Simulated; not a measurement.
wurtzite CdSe, (0001) cell, strained to CdSe -3.0% (held in plane at the lattice of CdSe strained by -3 %): strain -3.00 and -3.00 % in plane, +2.53 % along the normal after relaxing.

```yaml
crystal:
  lattice:
    - [4.25132, 0.00000, 0.00000]
    - [-2.12566, 3.68175, 0.00000]
    - [0.00000, 0.00000, 7.33585]
  atoms:
    - { symbol: Cd, position: [0.33333, 0.66667, 0.00593] }
    - { symbol: Se, position: [0.33333, 0.66667, 0.37007] }
    - { symbol: Cd, position: [0.66667, 0.33333, 0.50593] }
    - { symbol: Se, position: [0.66667, 0.33333, 0.87007] }
```

Methods: PBE (plane waves to 420 eV, PAW); r2SCAN (plane waves to 500 eV, PAW); PBE with spin-orbit coupling (plane waves to 420 eV, PAW); HSE06 (plane waves to 420 eV, PAW); HSE06 with spin-orbit coupling (plane waves to 420 eV, PAW). Geometries and values that name no level are of the first. Values not marked SOC have no spin–orbit coupling; PBE gaps are too small against experiment. Its k-point mesh 9×9×4, Fermi–Dirac width 0.01 eV. HSE06 ran on meshes of its own (6×6×3); its edges and gaps are taken over the mesh and over extra points off it, mostly where PBE has its edges.

All levels ran on one geometry.

| level | mesh | gap (eV) | valence edge over the mean potential (eV) | conduction edge (eV) |
|---|---|---|---|---|
| PBE | 9×9×4 | 0.49 | 0.69 | 1.18 |
| r2SCAN | 9×9×4 | 0.96 | 0.40 | 1.36 |
| HSE06 | 6×6×3 | ___ | ___ | ___ |
| PBE+SOC | 9×9×4 | 0.36 | 0.81 | 1.18 |
| HSE06+SOC | 6×6×3 | ___ | ___ | ___ |

Fill in the missing entries.


- HSE06, gap (eV): 1.40
- HSE06, valence edge over the mean potential (eV): 0.12
- HSE06, conduction edge (eV): 1.52
- HSE06+SOC, gap (eV): 1.26
- HSE06+SOC, valence edge over the mean potential (eV): 0.26
- HSE06+SOC, conduction edge (eV): 1.52
